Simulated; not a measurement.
# A computed series for GaN: response to strain

Take GaN in the zinc blende structure (space group F-43m, No. 216; a = 4.5485 Å) as the base. Axes: x, y, z lie along the cube axes.

Strains are applied to the cell and any free atomic positions relax; under biaxial strain the out-of-plane vector relaxes too.

Computed with PBE, scalar-relativistic without spin-orbit coupling.

Candidates:
(a) biaxial strain +2.08 %, plane normal [111], relaxed out of plane
(b) biaxial strain −0.42 %, plane normal [111], relaxed out of plane
(c) biaxial strain +0.83 %, plane normal [111], relaxed out of plane
(d) biaxial strain +1.25 %, plane normal [111], relaxed out of plane
(e) biaxial strain −2.50 %, plane normal [111], relaxed out of plane

Q: Order them by out-of-plane strain, highest first.

A: (e) biaxial strain −2.50 %, plane normal [111], relaxed out of plane (+1.07 %), (b) biaxial strain −0.42 %, plane normal [111], relaxed out of plane (+0.18 %), (c) biaxial strain +0.83 %, plane normal [111], relaxed out of plane (-0.34 %), (d) biaxial strain +1.25 %, plane normal [111], relaxed out of plane (-0.50 %), (a) biaxial strain +2.08 %, plane normal [111], relaxed out of plane (-0.82 %)

No phonon test of stability was made. This is not the structure that GaN has at room temperature and ambient pressure.
